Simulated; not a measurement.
Base system: MgB2 (space group P6/mmm, No. 191; a = 3.075 Å, c = 3.525 Å; relaxed with 0.1 eV smearing). Axes: x lies along a and z along c of the hexagonal cell.

Calculations: DFT with PBE, PAW potentials and a 420 eV plane-wave cutoff, scalar-relativistic without spin-orbit coupling.

Now apply this change: every lattice vector is shortened by 1.00 %; the atoms relax in the strained cell.

Question: Predict the stress tensor and what it implies for the stiffness.

Answer: Stress of the strained cell less that of the base (GPa, compression positive):
```
    5.5     0.0     0.0
    0.0     5.5     0.0
    0.0     0.0     3.5
```

Then B = −ΔP/(ΔV/V₀) with ΔV/V₀ = -0.0297 gives secant stiffness values (nonlinear terms included at this strain): B (at held cell shape, above the free-shape value) ≈ 163 GPa.

As a check, the harmonic strain energy −½ V₀ Δσ:ε is 4.4 meV/atom; the computed energy rise is 4.2 meV/atom.

Whether these cells are dynamically stable was not tested. All final runs are without spin polarisation.
